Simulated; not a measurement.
Cost and result by functional for the adsorption energy of O on monolayer 1H MoS2, one in a 3x3 cell, started at the site 'top S', in the program (plane waves, PAW). Single points on the PBE structure, on one kind of machine; costs are rough ratios of the slab run's core time (references not counted) to the cheapest single point. r2SCAN's cost holds its higher cutoff (500 against 420 eV). Differences are taken against r2SCAN for comparison alone: no measured value is at hand, so the table doesn't rank accuracy. The points keep PBE's geometry, so relaxation under each other functional is left out.

Slab: 28 atoms; k 2x2x1, smearing 0.01 eV, dipole-corrected; 1 atoms held, the rest relaxed; held to the part of the start's symmetry that mesh and held atoms allow; spin-polarised, no spin-orbit, no U, no dispersion correction. The starting moment vanished. At the end it is bonded to S. In PBE it is, or lies within 0.03 eV of, the lowest of the starts that converged. These notes are the PBE run's. r2SCAN: The program's check for a lower electronic state was not made. Adsorption energies are against ½ O2(g). A negative adsorption energy means that the adsorbate is more stable on the surface than in its reference.

```
functional                     relative cost  adsorption energy (eV)  less r2SCAN (eV)
-----------------------------  -------------  ----------------------  ----------------
RPBE                                       1                   -0.30              0.20
r2SCAN                                     2                   -0.50              0.00
PBE (the relaxed run's value)              –                   -0.48              0.02
```

The values span 0.20 eV, while the single points' costs differ by a factor of roughly 2. Differences are of unrounded values.

The program is a first-principles code.
